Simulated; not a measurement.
The reference is BeTe in the zinc blende structure (space group F-43m, No. 216; a = 5.6635 Å). Axes: x, y, z lie along the cube axes.

Level of theory: Kohn–Sham DFT with the PBE functional, run with PAW and 420 eV plane waves, no spin-orbit coupling.

Strains are applied to the cell and any free atomic positions relax.

One change was made to it. Results:

| quantity | base | after |
|---|---|---|
| band gap | 2.03 eV | 1.94 eV |
| valence-band top at Γ (three highest levels, from the VBM) | 0.00, 0.00, 0.00 eV | 0.00, -0.07, -0.13 eV |
| energy relative to the base (free energy F) | 0 meV/atom | +1.0 meV/atom |

Q: Which of these changes matches the shifts?
(A) tensor shear ε_xy = +0.86 %
(B) tensor shear ε_xy = +2.00 %
(C) tensor shear ε_xy = +1.43 %
(D) tensor shear ε_xy = +0.29 %

A: A, tensor shear ε_xy = +0.86 %. For comparison, the band gap in the other runs: tensor shear ε_xy = +2.00 % gives 1.78 eV; tensor shear ε_xy = +0.29 % gives 2.00 eV; tensor shear ε_xy = +1.43 % gives 1.87 eV.

Spin-orbit coupling, missing from the scalar runs, can matter with Te. Gaps are read on the SCF mesh and a high-symmetry path. Whether these cells are dynamically stable was not tested.
